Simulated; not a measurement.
**Carrier properties of BN under load (space group Fmm2)**

```yaml
crystal:
  lattice:
    - [0.00000, 3.36410, 2.16307]
    - [1.25228, 0.00000, 2.16307]
    - [1.25228, 3.36410, 0.00000]
  atoms:
    - { symbol: B, position: [0.00016, 0.00016, 0.99984] }
    - { symbol: N, position: [0.66654, 0.66654, 0.33346] }
```

Computed with PBEsol+D3BJ, rigid bands (plane waves, PAW, scalar-relativistic). Condition of this run: biaxial stress xx = yy = -1 GPa (compression positive) (the target of the relaxation). Cell: cell and atoms relaxed with PBEsol+d3bj, then loaded as said. The structure is a hypothetical stacking of flat hexagonal BN sheets: they lie normal to y, all point the same way, and each is shifted by half an in-plane lattice vector against the next. Symmetry holds this shift. Ordinary h-BN instead has B over N, so its gap and masses can differ.

```json
{
  "band_gap": "3.49 eV",
  "electron conductivity mass (300 K, dilute)": "2.6 (x), 0.80 (y), 0.22 (z) mₑ",
  "hole conductivity mass (300 K, dilute)": "0.78 (x), 2.3 (y), 0.67 (z) mₑ",
  "effective density of states N_c (300 K)": "1.6e19 cm⁻³",
  "effective density of states N_v (300 K)": "5.6e19 cm⁻³",
  "density_of_states_mass_electrons": "0.75 mₑ",
  "density_of_states_mass_holes": "1.72 mₑ",
  "Seebeck coefficient, n-type 1e19 cm⁻³, 300 K": "-264 μV/K",
  "best n-type power factor at 300 K for τ = 10 fs (best axis; densities from 1e16 to 1e21 cm⁻³ tried, whether or not they can be reached)": "12.6 μW/(cm·K²) at 1e20 cm⁻³",
  "Seebeck coefficient, p-type 1e19 cm⁻³, 300 K": "367 μV/K",
  "best p-type power factor at 300 K for τ = 10 fs (best axis; densities from 1e16 to 1e21 cm⁻³ tried, whether or not they can be reached)": "15.2 μW/(cm·K²) at 3e20 cm⁻³"
}
```

Rigid bands; masses and Seebeck coefficients take one relaxation time τ for all states and one kind of carrier; polarons and phonon drag are left out. Spin-orbit coupling is left out. Geometry: cell and atoms relaxed with PBEsol+D3(BJ).

PBEsol with a dispersion correction tends to overbind, so the cell can be several per cent short, in bad cases over ten, which usually narrows a gap: BN under load (space group Fmm2).
